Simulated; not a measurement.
A structure of arsenene on arsenene on arsenene on arsenene on arsenene (facing atoms over hollows or bridges; arsenene a predicted or substrate-bound sheet, here free) off equilibrium:

```xyz
10
Lattice="3.5718 0.0000 0.0000 -1.7859 3.0933 0.0000 0.0000 0.0000 38.4000" Properties=species:S:1:pos:R:3 pbc="T T T"
As     0.0000     2.0622     9.0000
As     1.7859     1.0311    10.4000
As     0.0000     2.0622    13.7500
As     0.0000     0.0000    15.1500
As     0.0000     2.0622    18.5000
As     1.7859     1.0311    19.9000
As     0.0000     2.0622    23.2500
As     0.0000     0.0000    24.6500
As     0.0000     2.0622    28.0000
As     1.7859     1.0311    29.4000
```

Computed with PBE+D3(BJ) (plane waves to 420 eV, PAW). No spin–orbit coupling. Its k-point mesh 9×9×1, Fermi–Dirac width 0.01 eV. A dipole correction is on.

**Question.** What forces act on the atoms (eV/Å, in the order given)?

**Answer.** 
| atom | Fx | Fy | Fz |
|---|---|---|---|
| As1 | 0.000 | 0.000 | 0.067 |
| As2 | 0.000 | 0.000 | 0.042 |
| As3 | 0.000 | 0.000 | 0.008 |
| As4 | 0.000 | 0.000 | -0.002 |
| As5 | 0.000 | 0.000 | 0.004 |
| As6 | 0.000 | 0.000 | -0.004 |
| As7 | 0.000 | 0.000 | 0.002 |
| As8 | 0.000 | 0.000 | -0.008 |
| As9 | 0.000 | 0.000 | -0.028 |
| As10 | 0.000 | 0.000 | -0.081 |
